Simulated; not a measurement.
# PBE against r2SCAN: ZnS, uniaxial strain ε_yy = +0.56 %

Start from ZnS in the zinc blende structure (space group F-43m, No. 216; a = 5.443 Å). Axes: x, y, z lie along the cube axes.

(Cell as relaxed with PBE.)

Levels (PAW, earlier PAW set): PBE (420 eV, without spin-orbit coupling); r2SCAN (500 eV, no spin-orbit coupling).

Each level relaxes its own structure.

```csv
base,PBE,r2SCAN
volume per atom,20.16 Å³,19.58 Å³
lattice parameter a,5.443 Å,5.390 Å
band gap,2.01 eV,2.70 eV
```

Perturbation: the cell is stretched by 0.56 % along y with no lateral relaxation; the atoms relax in the strained cell.

```tsv
quantity	PBE	r2SCAN
valley order (the lowest conduction-band minima on the path, energy above the VBM, named in the base's zone)	Γ 1.98 eV; L along [1-1-1] 3.24 eV; X along [001] 3.45 eV; X along [010] 3.48 eV	Γ 2.66 eV; X along [001] 3.70 eV; X along [010] 3.73 eV; L along [1-1-1] 3.80 eV
electron mass	0.16 mₑ (at Γ)	0.19 mₑ (at Γ)
shift of the gap caused by the change	-0.03 eV	-0.03 eV
```

They order the valleys differently; the two agree on the shift of the gap caused by the change. Neither level is exact; r2SCAN is the comparison here, not a measurement.

Masses are band curvatures over ±0.01 Å⁻¹ around the edge. No phonon test of stability was made.
